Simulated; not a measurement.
```xyz
24
Lattice="4.2393 0.0000 0.0000 0.0000 4.2393 0.0000 0.0000 0.0000 35.1626" Properties=species:S:1:pos:R:3 pbc="T T T"
Mg     0.0000     0.0000    -0.1185
Se     2.1196     0.0000     1.3705
Mg     2.1196     2.1196     2.8644
Se     0.0000     2.1196     4.3630
Mg     0.0000     0.0000     5.8616
Se     2.1196     0.0000     7.3606
Mg     2.1196     2.1196     8.8597
Se     0.0000     2.1196    10.3588
Mg     0.0000     0.0000    11.8578
Se     2.1196     0.0000    13.3564
Mg     2.1196     2.1196    14.8550
Se     0.0000     2.1196    16.3488
Mg     0.0000     0.0000    17.8379
S      2.1196     0.0000    19.1494
Cd     2.1196     2.1196    20.6139
S      0.0000     2.1196    22.0716
Cd     0.0000     0.0000    23.5277
S      2.1196     0.0000    24.9842
Cd     2.1196     2.1196    26.4410
S      0.0000     2.1196    27.8977
Cd     0.0000     0.0000    29.3542
S      2.1196     0.0000    30.8103
Cd     2.1196     2.1196    32.2680
S      0.0000     2.1196    33.7326
```

Methods: PBE (plane waves to 420 eV, PAW); HSE06 (plane waves to 420 eV, PAW); HSE06 with spin-orbit coupling (plane waves to 420 eV, PAW). Geometries and values that name no level are of the first. Values not marked SOC have no spin–orbit coupling; PBE gaps are too small against experiment. Its k-point mesh 6×6×1, Fermi–Dirac width 0.01 eV. HSE06 ran on meshes of its own (5×5×4, 4×4×1); its edges and gaps are taken over the mesh and over extra points off it, mostly where PBE has its edges.

### Question
This cell holds two materials in layers. Name them, and give its gap and band alignment.

### Answer
A (001) superlattice of 6 double layers of MgSe and 6 of CdS (both in the zinc blende type), in-plane lattice that of MgSe; the first cation plane of CdS is replaced by that of MgSe, so both interfaces are alike; the cell holds Mg7Se6S6Cd5 (MgSe and CdS held in this type, which need not be the stable form). Offsets are the edge of CdS less that of MgSe.
* **strain of bulk CdS held on this lattice, in plane and along the normal**: +1.17 %, then -1.64 %
* **PBE gap of the superlattice over the mesh and listed points off it**: 1.53 eV
* **HSE06+SOC gap of the superlattice over the mesh and listed points off it**: 2.44 eV
* **valence offset, CdS less MgSe (PBE)**: +0.28 eV
* **valence offset, CdS less MgSe (HSE06 edges on the PBE line-up)**: +0.29 eV
* **conduction offset, CdS less MgSe (HSE06 edges on the PBE line-up)**: -1.24 eV
* **alignment (HSE06 edges on the PBE line-up)**: type I (straddling)
